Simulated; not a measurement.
Antifluorite Na2O, treated with HSE06 (PAW).

Run with plane-wave cutoff 460 eV, 8×8×8 k mesh, Fermi–Dirac smearing 0.01 eV, scalar-relativistic PAW data made under PBE.

The cell has the measured lattice parameters. Conventional cell: a = 5.5500 Å, b = 5.5500 Å, c = 5.5500 Å, α = 90.00°, β = 90.00°, γ = 90.00°.

```yaml
crystal:
  lattice:
    - [0.00000, 2.77500, 2.77500]
    - [2.77500, 0.00000, 2.77500]
    - [2.77500, 2.77500, 0.00000]
  atoms:
    - { symbol: Na, position: [0.25000, 0.25000, 0.25000] }
    - { symbol: Na, position: [0.75000, 0.75000, 0.75000] }
    - { symbol: O, position: [0.00000, 0.00000, 0.00000] }
```

**Question.** List the 11 lowest band energies at Γ above −25 eV (eV, relative to the valence band maximum), grouping those that round alike.

**Answer.** At Γ: -23.91 (×3), -23.71 (×3), -16.08, 0.00 (×3), 3.37.

Note: cell and atoms aren't relaxed at this level (pressure -1.1 GPa).
